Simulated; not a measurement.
Consider GaP in the zinc blende structure (space group F-43m, No. 216).

```xyz
2
Lattice="0.0000 2.7192 2.7192 2.7192 0.0000 2.7192 2.7192 2.7192 0.0000" Properties=species:S:1:pos:R:3 pbc="T T T"
P      4.0789     4.0789     4.0789
Ga     0.0000     0.0000     0.0000
```

Cartesian axes are those of the cell as printed.

Computed with PBEsol (PAW; 420 eV plane waves; no spin-orbit coupling).

Base values:

- Band gap = 1.45 eV

One thing is altered: uniaxial strain ε_zz = +0.99 %, all other strain components held at zero, atoms relaxed at fixed cell.

Task: What does the calculation give for the band gap after the change?

Result: The band gap falls by 0.029 eV, from 1.45 eV to 1.43 eV.

Task: How does this affect the energy relative to the base?

Result: The energy rises by 0.8 meV/atom.

Task: How does this affect the stress?

Result: The stress (xx, yy, zz, yz, xz, xy; compression positive) amounts to (-0.57, -0.57, -1.32, 0.00, 0.00, 0.00) GPa.

No phonon test of stability was made.
